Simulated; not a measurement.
Band offset of AlAs/BeTe (110) on Ge by the potential line-up, from a (110) superlattice of 7 layers of AlAs and 7 of BeTe (both in the zinc blende type), in-plane lattice that of Ge; the cell holds Al7As7Be7Te7; the substrate's cell, relaxed on its own mesh, departs from cubic by 0.3 %. Offsets are the edge of BeTe less that of AlAs.

Levels used, each named beside its values: PBE (plane waves to 420 eV, PAW); HSE06 (plane waves to 420 eV, PAW). Geometries and values that name no level are of the first. Scalar-relativistic, without spin–orbit coupling; with elements this heavy it can move edges by tenths of an eV. Its k-point mesh 6×4×1, Fermi–Dirac width 0.01 eV. HSE06 ran on meshes of its own (5×4×5); its edges and gaps are taken over the mesh and over extra points off it, mostly where PBE has its edges.

```csv
quantity (eV),AlAs,BeTe
valence edge over the bulk's mean potential (HSE06),0.601,0.400
conduction edge over the same (HSE06),2.706,3.040
```

In the superlattice the mean electrostatic potential energy in BeTe lies +0.281 eV against that in AlAs (PBE).

Task: Work out the offsets and the type of alignment.

Result: Valence: 0.400 − (0.601) + (+0.281) = +0.08 eV. Conduction: 3.040 − (2.706) + (+0.281) = +0.61 eV. The junction is type II (staggered).
